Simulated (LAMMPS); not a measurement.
Size series of Si (diamond structure), shape wire (periodic along its axis, about 12, 20 and 30 Å thick, atoms counted per repeat cell), heated in steps at 2.5e+12 K/s, fast enough to overshoot.

Method: classical MD, pair style meam/spline, file Si_1.meam.spline (LAMMPS).

| atoms | melting temperature |
|---|---|
| 150 | - |
| 534 | about 1190 K (steps of 51 K) |
| 1158 | about 1440 K (steps of 51 K) |

Caution (row 150): the potential energy dips on heating as the particle rearranges, so no melting point is read from it.
